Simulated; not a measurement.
```xyz
40
Lattice="-0.0035 -6.1582 -4.6871 -5.3135 3.0677 -4.6764 5.3314 3.0821 -4.6871" Properties=species:S:1:pos:R:3 pbc="T T T"
Ag    -2.6344    -1.5496    -8.1082
Li     2.7045    -1.6030    -8.6554
Li    -0.0175     3.0526    -8.6380
Li    -0.0349     0.0564    -3.9878
Li     2.6718     1.5752    -6.2998
Li    -2.5802     1.5312    -6.3065
Ag     0.0140    -3.0977    -5.7699
Li    -0.0590    -0.0022   -11.0131
Nb     2.6128     1.5584    -9.4013
Nb    -2.5986     1.5964    -9.3631
Nb     0.0180    -3.0819    -9.3747
Nb     0.0189    -0.0925   -14.0584
Nb    -2.6462    -1.5609   -11.7129
Nb     2.6389    -1.6196   -11.7120
Nb    -0.0325     3.1121   -11.7395
Nb     0.0823     0.0341    -7.0331
O      2.2706    -3.0720    -5.5950
O      2.0672    -0.0057   -10.3066
O      4.6899     1.4683    -5.5993
O     -0.5444     1.5286    -5.5761
O     -0.9924    -1.8214   -10.3199
O     -1.1887    -5.0123    -5.5211
O     -3.7412    -0.2143    -5.5971
O      1.6304    -0.2001    -5.6038
O     -3.7181     3.2807    -5.6360
O      1.6748     3.3258    -5.5835
O     -0.9661     1.8491   -10.2376
O     -1.0583    -1.0940    -5.5448
O      1.0739     1.7743    -3.2946
O      0.9991     4.8421    -7.9420
O      3.6357     0.2752    -7.9459
O     -1.5778     0.4493    -7.8593
O     -2.0322     3.0407    -7.9217
O     -2.0917    -0.0837    -3.2123
O     -4.9059    -1.6228    -7.8830
O      0.6205    -1.4924    -7.9849
O      3.7247    -3.3647    -7.9250
O     -1.5284    -3.5167    -7.9332
O      1.0313    -1.7832    -3.2813
O      1.0841     1.3583    -7.9375
```

Level of theory: PBE (plane waves to 420 eV, PAW). Scalar-relativistic, without spin–orbit coupling; the runs are not spin-polarised; PBE gaps are too small against experiment. Its k-point mesh 3×3×3, Fermi–Dirac width 0.01 eV.

Q: Give the composition and order of this alloy cell, and its volume, bond lengths and gap.

A: A 40-atom cell of (Li,Ag)NbO3 started in the LiNbO3 type structure, site fractions Li 0.750, Ag 0.250, short-range order +0.11 in the first shell of the mixed sites (0 is random, a negative value favours unlike neighbours), space group Cc at the end.
| Item | Result |
|---|---|
| volume per atom | 11.51 Å³ |
| Nb–O bonds | 2.027 Å on average, from 1.869 to 2.215 (48) |
| Li–Nb bonds | 3.268 Å on average, from 3.048 to 3.491 (42) |
| Li–O bonds | 2.212 Å on average, from 2.138 to 2.335 (34) |
| Ag–Nb bonds | 3.383 Å on average, from 3.315 to 3.605 (16) |
| PBE gap over the mesh and listed points off it | 2.41 eV |
